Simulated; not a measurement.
Output of a run (abridged):

```
WARN dft: RAYON_NUM_THREADS=1 ignored (pool sized by the plan → 1); use --threads N
Pseudopotentials: kind: paw
Pseudopotential: Ga, paw, valence charge 13
Pseudopotential: Ag, paw, valence charge 19
Pseudopotential: S, paw, valence charge 6
Crystal: 16 atoms, lattice volume = 782.288 Å³
Basis set: ecut = 420.4159175005146 eV, 15377 PW (Γ), exchange–correlation on 80×80×360 points (8 copies of the dense FFT grid, shifted against one another)
Bands: 106, of which v1, the nominal top of the filled ones, is band 88 counted from 1 (87 counted from 0)
Symmetry: 2 space group operations
Space group: P2 (ITA 3), of the structure as read, at distance tolerance 9.2e-5 Å
k-points: 13 of 25
Initial density: superposition of atomic densities (neutral atoms: chi_scale 0, normalization atom)
Initial wavefunctions: pseudopotential atomic-orbital guess
Eigensolver: davidson
Functional: x = pbe(κ = 0.804, μ = 0.2195149727645171), c = pbe(β = 0.06672455060314922)
SCF iter   1: F=—  HF=-52718.282257 eV  |F-HF|=—  |Δ(HF+E_count)|=         —  Δρ=3.73e-2  dr2=4.79e1  ethr=3.10e-3  p=-0.000 e·Å  D=-2.87e-6 V/Å  ΔV_dip=0.00 eV  dr2_dipole=2.35e1  V_vac-E_F(+/−)=5.91/5.91 eV  ⟨swp⟩=8.9  Hψ=6643  notcnv=0  defer=39
all-band conjugate gradients solve this SCF's bands
efield: sawtooth ramp at fractional position 0.9500 (placed from the atoms, in the widest stretch of the axis that holds none …
preconditioner: auto → LDOS
SCF iter   2: F=—  HF=-52715.393938 eV  |F-HF|=—  |Δ(HF+E_count)|=    2.89e0  Δρ=2.40e-2  dr2=1.21e1  ethr=3.10e-3  p=0.469 e·Å  D=1.08e-1 V/Å  ΔV_dip=-2.76 eV  dr2_dipole=1.79e0  V_vac-E_F(+/−)=3.73/6.48 eV  ⟨swp⟩=3.0  Hψ=2682  notcnv=0  defer=149
SCF iter   3: F=—  HF=-52714.547578 eV  |F-HF|=—  |Δ(HF+E_count)|=   8.46e-1  Δρ=1.84e-2  dr2=6.16e0  ethr=3.10e-3  p=0.574 e·Å  D=1.33e-1 V/Å  ΔV_dip=-3.38 eV  dr2_dipole=1.08e0  V_vac-E_F(+/−)=3.14/6.51 eV  ⟨swp⟩=3.5  Hψ=2670  notcnv=0  defer=135
SCF iter   4: F=—  HF=-52713.455973 eV  |F-HF|=—  |Δ(HF+E_count)|=    1.09e0  Δρ=7.30e-3  dr2=9.44e-1  ethr=3.10e-3  p=0.455 e·Å  D=1.05e-1 V/Å  ΔV_dip=-2.67 eV  dr2_dipole=1.28e-1  V_vac-E_F(+/−)=3.89/6.56 eV  ⟨swp⟩=3.0  Hψ=2286  notcnv=0  defer=130
SCF iter   5: F=—  HF=-52713.409943 eV  |F-HF|=—  |Δ(HF+E_count)|=   4.60e-2  Δρ=5.79e-3  dr2=5.71e-1  ethr=5.36e-4  p=0.437 e·Å  D=1.01e-1 V/Å  ΔV_dip=-2.57 eV  dr2_dipole=4.35e-2  V_vac-E_F(+/−)=4.01/6.58 eV  ⟨swp⟩=1.8  Hψ=1416  notcnv=0  defer=127
SCF iter   6: F=—  HF=-52713.389654 eV  |F-HF|=—  |Δ(HF+E_count)|=   2.03e-2  Δρ=4.97e-3  dr2=2.97e-1  ethr=3.24e-4  p=0.425 e·Å  D=9.84e-2 V/Å  ΔV_dip=-2.50 eV  dr2_dipole=1.64e-4  V_vac-E_F(+/−)=4.13/6.63 eV  ⟨swp⟩=2.0  Hψ=2050  notcnv=0  defer=128
SCF iter   7: F=—  HF=-52713.353938 eV  |F-HF|=—  |Δ(HF+E_count)|=   3.57e-2  Δρ=3.15e-3  dr2=1.49e-1  ethr=1.69e-4  p=0.404 e·Å  D=9.35e-2 V/Å  ΔV_dip=-2.38 eV  dr2_dipole=1.40e-2  V_vac-E_F(+/−)=4.28/6.65 eV  ⟨swp⟩=2.0  Hψ=2010  notcnv=0  defer=133
SCF iter   8: F=—  HF=-52713.336721 eV  |F-HF|=—  |Δ(HF+E_count)|=   1.72e-2  Δρ=1.58e-3  dr2=3.49e-2  ethr=8.48e-5  p=0.425 e·Å  D=9.83e-2 V/Å  ΔV_dip=-2.50 eV  dr2_dipole=6.81e-6  V_vac-E_F(+/−)=4.20/6.70 eV  ⟨swp⟩=2.0  Hψ=1575  notcnv=0  defer=133
SCF iter   9: F=—  HF=-52713.331770 eV  |F-HF|=—  |Δ(HF+E_count)|=   4.95e-3  Δρ=7.52e-4  dr2=8.32e-3  ethr=1.98e-5  p=0.430 e·Å  D=9.94e-2 V/Å  ΔV_dip=-2.53 eV  dr2_dipole=9.50e-5  V_vac-E_F(+/−)=4.21/6.74 eV  ⟨swp⟩=2.0  Hψ=2204  notcnv=0  defer=133
SCF iter  10: F=—  HF=-52713.330500 eV  |F-HF|=—  |Δ(HF+E_count)|=   1.27e-3  Δρ=3.09e-4  dr2=1.70e-3  ethr=4.73e-6  p=0.433 e·Å  D=1.00e-1 V/Å  ΔV_dip=-2.55 eV  dr2_dipole=1.77e-6  V_vac-E_F(+/−)=4.20/6.75 eV  ⟨swp⟩=2.2  Hψ=2307  notcnv=0  defer=134
SCF iter  11: F=—  HF=-52713.330339 eV  |F-HF|=—  |Δ(HF+E_count)|=   1.61e-4  Δρ=1.54e-4  dr2=4.72e-4  ethr=9.68e-7  p=0.435 e·Å  D=1.01e-1 V/Å  ΔV_dip=-2.56 eV  dr2_dipole=7.90e-5  V_vac-E_F(+/−)=4.20/6.75 eV  ⟨swp⟩=2.0  Hψ=2138  notcnv=0  defer=134
SCF iter  12: F=—  HF=-52713.330307 eV  |F-HF|=—  |Δ(HF+E_count)|=   3.26e-5  Δρ=4.68e-5  dr2=4.34e-5  ethr=2.68e-7  p=0.435 e·Å  D=1.01e-1 V/Å  ΔV_dip=-2.56 eV  dr2_dipole=5.99e-6  V_vac-E_F(+/−)=4.20/6.75 eV  ⟨swp⟩=2.0  Hψ=2030  notcnv=0  defer=135
SCF iter  13: F=—  HF=-52713.330193 eV  |F-HF|=—  |Δ(HF+E_count)|=   1.13e-4  Δρ=1.58e-5  dr2=4.50e-6  ethr=2.47e-8  p=0.435 e·Å  D=1.01e-1 V/Å  ΔV_dip=-2.56 eV  dr2_dipole=1.81e-7  V_vac-E_F(+/−)=4.20/6.75 eV  ⟨swp⟩=2.0  Hψ=2061  notcnv=0  defer=135
SCF iter  14: F=—  HF=-52713.330196 eV  |F-HF|=—  |Δ(HF+E_count)|=   2.98e-6  Δρ=7.13e-6  dr2=8.41e-7  ethr=2.55e-9  p=0.435 e·Å  D=1.01e-1 V/Å  ΔV_dip=-2.56 eV  dr2_dipole=5.85e-9  V_vac-E_F(+/−)=4.20/6.75 eV  ⟨swp⟩=2.0  Hψ=2176  notcnv=0  defer=135
SCF iter  15: F=—  HF=-52713.330197 eV  |F-HF|=—  |Δ(HF+E_count)|=   3.23e-7  Δρ=4.06e-6  dr2=2.72e-7  ethr=4.78e-10  p=0.435 e·Å  D=1.01e-1 V/Å  ΔV_dip=-2.56 eV  dr2_dipole=2.70e-9  V_vac-E_F(+/−)=4.20/6.75 eV  ⟨swp⟩=2.0  Hψ=2178  notcnv=0  defer=135
SCF iter  16: F=-52713.330197 eV  HF=-52713.330197 eV  |F-HF|=1.47e-8  |Δ(HF+E_count)|=   9.54e-9  Δρ=2.05e-6  dr2=9.51e-8  ethr=5.68e-11  p=0.435 e·Å  D=1.01e-1 V/Å  ΔV_dip=-2.56 eV  dr2_dipole=1.98e-9  V_vac-E_F(+/−)=4.20/6.75 eV  ⟨swp⟩=19.8  [...]
SCF 1 converged in 16 iterations: F = -52713.330197 eV  dr2 = 9.51e-8
SCF converged after 16 iterations
Free energy (F): -52713.330197 eV
Harris-Foulkes:  -52713.330197 eV  (|F-HF|=1.47e-8)
Internal energy: -52713.281942 eV  (E = F + TS)
E sigma→0 (E₀):  -52713.306069 eV
Entropy (-TS):   -0.048255 eV (-3.016 meV/atom)
Fermi energy:    0.272116 eV
Dipole field:    D = 0.100528 V/Å  (p = 0.434604 e·Å, saw-weighted, corrected)
Work function:   Φ+ = 4.1969 eV   Φ− = 6.7516 eV
Levels:          The Fermi level and band energies are counted from a zero that moves with the ramp; work functions are not
--- Per-component energies (eV) ---
  E_band       = -3113.179562
  E_kinetic    = 3157.487109
  E_local      = -149574.082879  (includes V_loc(G=0)·N_el)
  E_nonlocal   = 29.537297
  E_hartree    = 74328.614473
  E_xc         = -1593.627107
  E_vxc        = -1680.690828  (∫ρ·V_xc dr)
  E_paw        = -28652.190770  (= ΣΔE_a)
  E_vpaw       = -3697.231410  (= ΣTr[D̂ρ^β])
  E_aug_tail   = 0.000683  (compensation charges beyond the density's cutoff)
  E_efield     = 0.021845  (sawtooth field / dipole correction)
  E_vefield    = -5.362729  (∫n·V_field dr)
  E_ewald      = 49590.957406
  E_smearing   = -0.048255  (= −TS)
  E_closure    = 0.000000  (closes the sum)
  Σ components = -52713.330197   (vs F -52713.330197, Δ=0.00e0)
--- Forces (eV/Å), atoms counted from 1 ---
  atom   1  Ga     0.00000000     0.00000000    -1.31651881
  atom   2  Ga     0.00000000     0.00000000     1.36789419
  atom   3  Ga     0.00000000     0.00000000    -0.29077204
  atom   4  Ga     0.00000000     0.00000000    -0.33637561
  atom   5  Ag     0.00000000     0.00000000    -0.59348502
  atom   6  Ag     0.00000000     0.00000000    -0.12169225
  atom   7  Ag     0.00000000     0.00000000     0.05900600
  atom   8  Ag     0.00000000     0.00000000    -0.10210397
  atom   9  S      0.21687536     1.14567308     0.37351226
  atom  10  S     -0.21687536    -1.14567308     0.37351226
  atom  11  S     -0.79396606    -0.65291830     0.29365436
  atom  12  S      0.79396606     0.65291830     0.29365436
  atom  13  S     -0.70393681     0.81037268    -0.10223447
  atom  14  S      0.70393681    -0.81037268    -0.10223447
  atom  15  S     -1.27605111    -0.12802472     0.10210558
  atom  16  S      1.27605111     0.12802472     0.10210558
  max |Σ_I F_I| component: 2.79e-5 eV/Å
--- Band table (eV; the first three rows and the last of 13) ---
  k-point 0: bands = ["-91.4498", "-91.2710", "-91.0480", "-91.0006", "-54.9802", "-54.9453", "-54.9429", "-54.7759", "-54.7727", "-54.7594", "-54.5556", "-54.5436", "-54.5348", "-54.4913", "-54.4680", "-54.4676", "-15.1825", "-15.1771", "-15.1683", [...]
  k-point 1: bands = ["-91.4498", "-91.2710", "-91.0480", "-91.0006", "-54.9802", "-54.9453", "-54.9429", "-54.7759", "-54.7727", "-54.7594", "-54.5556", "-54.5436", "-54.5348", "-54.4913", "-54.4680", "-54.4676", "-15.1843", "-15.1779", "-15.1676", [...]
  k-point 2: bands = ["-91.4498", "-91.2710", "-91.0480", "-91.0006", "-54.9802", "-54.9453", "-54.9429", "-54.7759", "-54.7727", "-54.7594", "-54.5556", "-54.5436", "-54.5348", "-54.4913", "-54.4680", "-54.4676", "-15.1862", "-15.1809", "-15.1658", [...]
  k-point 12: bands = ["-91.4498", "-91.2710", "-91.0480", "-91.0006", "-54.9802", "-54.9453", "-54.9429", "-54.7759", "-54.7727", "-54.7594", "-54.5556", "-54.5436", "-54.5348", "-54.4913", "-54.4680", "-54.4676", "-15.1872", "-15.1818", [...]
```

The structure:

```
CELL_PARAMETERS angstrom
      5.54826     0.00000     0.00000
      0.00000     5.54826     0.00000
      0.00000     0.00000    25.41280
ATOMIC_POSITIONS crystal
  Ga 0.50000 0.00000 0.36771
  Ga 0.50000 0.50000 0.68520
  Ga 0.00000 0.50000 0.57937
  Ga 0.00000 0.00000 0.47354
  Ag 0.00000 0.50000 0.36771
  Ag 0.00000 0.00000 0.68520
  Ag 0.50000 0.00000 0.57937
  Ag 0.50000 0.50000 0.47354
  S  0.75000 0.75740 0.42063
  S  0.25000 0.24260 0.42063
  S  0.74260 0.25000 0.31480
  S  0.25740 0.75000 0.31480
  S  0.25000 0.25740 0.63228
  S  0.75000 0.74260 0.63228
  S  0.24260 0.75000 0.52646
  S  0.75740 0.25000 0.52646
```

Q: Write an input that gives this output.

A: Other spellings and defaults could give the same log, and not every line can be read from it. The input that was run (DFT, PBE, plane waves, PAW files):

Input:
```yaml
crystal:
  lattice:
    - [5.548263, 0.000000, 0.000000]
    - [0.000000, 5.548263, 0.000000]
    - [0.000000, 0.000000, 25.412800]
  atoms:
    - { symbol: Ga, position: [0.500000, 0.000000, 0.367712] }
    - { symbol: Ga, position: [0.500000, 0.500000, 0.685198] }
    - { symbol: Ga, position: [0.000000, 0.500000, 0.579369] }
    - { symbol: Ga, position: [0.000000, 0.000000, 0.473541] }
    - { symbol: Ag, position: [0.000000, 0.500000, 0.367712] }
    - { symbol: Ag, position: [0.000000, 0.000000, 0.685198] }
    - { symbol: Ag, position: [0.500000, 0.000000, 0.579369] }
    - { symbol: Ag, position: [0.500000, 0.500000, 0.473541] }
    - { symbol: S, position: [0.750000, 0.757400, 0.420627] }
    - { symbol: S, position: [0.250000, 0.242600, 0.420627] }
    - { symbol: S, position: [0.742600, 0.250000, 0.314802] }
    - { symbol: S, position: [0.257400, 0.750000, 0.314802] }
    - { symbol: S, position: [0.250000, 0.257400, 0.632284] }
    - { symbol: S, position: [0.750000, 0.742600, 0.632284] }
    - { symbol: S, position: [0.242600, 0.750000, 0.526455] }
    - { symbol: S, position: [0.757400, 0.250000, 0.526455] }
basis:
  ecutwfc: 30.9 Ry
kpoints:
  mp_grid: { grid: [5, 5, 1] }
hamiltonian:
  xc: pbe
  pseudopotentials: { paw: { folder: ./paw }, kind: paw }
efield:
  axis: 3
  dipole_correction: true
scf:
  occupations: { method: gaussian, width: 0.0073 Ry }
output:
  forces: true
  eigenvalues: true
```

The starting cell was generated: these elements placed on a structure prototype, without a prior relaxation; it need not be a known phase or ordering of this composition. The slab is cut from that crystal, and its faces are unrelaxed. Its lattice was rescaled in the plane by a random factor within 2.5 % of one. Spin polarisation is off, though cut faces can carry moments; the slab shows no gap. Forces in this geometry exceed 1 eV/Å.

The program is an electronic-structure code.
